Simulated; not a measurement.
# A computed series for HfC: response to strain

Consider HfC in the rock salt structure (space group Fm-3m, No. 225; relaxed with 0.1 eV smearing).

```
HfC
1.0
    0.00000     2.32565     2.32565
    2.32565     0.00000     2.32565
    2.32565     2.32565     0.00000
Hf C
1 1
Direct
  0.00000   0.00000   0.00000
  0.50000   0.50000   0.50000
```

Cartesian axes are those of the cell as printed.

Strains are applied to the cell and any free atomic positions relax; under biaxial strain the out-of-plane vector relaxes too.

Computed with PBE (plane waves to 420 eV, PAW, spin-orbit coupling left out).

Candidates:
(a) biaxial strain −2.50 %, plane normal [111], relaxed out of plane
(b) biaxial strain +2.50 %, plane normal [111], relaxed out of plane
(c) biaxial strain +1.25 %, plane normal [111], relaxed out of plane
(d) biaxial strain −2.08 %, plane normal [111], relaxed out of plane
(e) biaxial strain −0.83 %, plane normal [111], relaxed out of plane

Notes on the quantities. in-plane stress: mean in-plane stress (compression positive).

Task: Order them by in-plane stress, lowest first.

Result: (b) biaxial strain +2.50 %, plane normal [111], relaxed out of plane (-11.9 GPa), (c) biaxial strain +1.25 %, plane normal [111], relaxed out of plane (-6.2 GPa), (e) biaxial strain −0.83 %, plane normal [111], relaxed out of plane (+4.5 GPa), (d) biaxial strain −2.08 %, plane normal [111], relaxed out of plane (+11.7 GPa), (a) biaxial strain −2.50 %, plane normal [111], relaxed out of plane (+14.2 GPa)

No phonon test of stability was made. The final runs are not spin-polarised.

The program is a first-principles code.
